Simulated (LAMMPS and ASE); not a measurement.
Interatomic potentials scored against PBE on 5 thermal frames of Sn46Ag2 melt, 48 atoms, from DFT MD at 440 K and 0 GPa (started from the melt; by its diffusion the run was neither plainly solid nor liquid).

Reference: DFT, PBE, plane waves, the unnamed code's default PAW set, run with the unnamed code at one k-point, whose own sampling error enters the misses (most for metals); rms force 0.34 eV/Å, static pressure -0.4 GPa, which carries the basis error of a finite cutoff. Potentials ran in LAMMPS and ASE. The MPtrj networks were trained on PBE and PBE+U, and their training set holds relaxations of crystals, not melts. Potentials trained on another functional, or fitted to measurement, also carry the gap between that and the reference.

- CHGNet 0.3.0: CHGNet 0.3.0, trained on MPtrj (PBE and PBE+U)
- SevenNet-l3i5: SevenNet-l3i5, trained on MPtrj
- SevenNet-0: SevenNet-0, trained on MPtrj
- CHGNet r2SCAN: CHGNet transfer-learned on r2SCAN data

```json
[
 {"potential": "SevenNet-l3i5", "force RMSE (eV/Å)": "0.13", "RMSE over rms force": "0.39", "force correlation": "0.92", "relative energy RMSE (meV/atom)": "4.8", "static pressure miss (GPa)": "-0.3"},
 {"potential": "SevenNet-0", "force RMSE (eV/Å)": "0.14", "RMSE over rms force": "0.41", "force correlation": "0.91", "relative energy RMSE (meV/atom)": "4.2", "static pressure miss (GPa)": "-0.2"},
 {"potential": "CHGNet 0.3.0", "force RMSE (eV/Å)": "0.24", "RMSE over rms force": "0.71", "force correlation": "0.80", "relative energy RMSE (meV/atom)": "4.2", "static pressure miss (GPa)": "+0.2"},
 {"potential": "CHGNet r2SCAN", "force RMSE (eV/Å)": "0.39", "RMSE over rms force": "1.14", "force correlation": "-0.29", "relative energy RMSE (meV/atom)": "8.0", "static pressure miss (GPa)": "-0.8"}
]
```
